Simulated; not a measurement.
A calculation on tetragonal perovskite PbTiO3 returned lattice constant a 3.808 Å, lattice parameter c 4.684 Å.

For reference: lattice constant a 3.88 Å (measured, 0 K, extrapolated to 0 K; as tabulated in Zhang et al. (2017), arXiv:1702.04817); lattice parameter c 4.155 Å (measured, 0 K, extrapolated to 0 K; as tabulated in Zhang et al. (2017), arXiv:1702.04817).

**Question.** Which level of theory produced these numbers?
A) PBEsol
B) PBE+SOC
C) HSE06
D) LDA

**Answer.** C, HSE06

The others give: PBE+SOC 3.840 Å, 4.796 Å; PBEsol 3.860 Å, 4.263 Å; LDA 3.855 Å, 4.055 Å.

Unless a cell is named, each level is at its own relaxed cell (HSE06 13.58, LDA 12.05, PBE+SOC 14.14, PBEsol 12.70 Å³/atom).

Caveats: the PBE+SOC cell is over a tenth larger in volume than the measured one, since PBE is known to exaggerate the tetragonal distortion of PbTiO3 (supertetragonality). The program's density-functional and Hartree–Fock values are scalar-relativistic unless marked +SOC, with PAW data made under PBE.
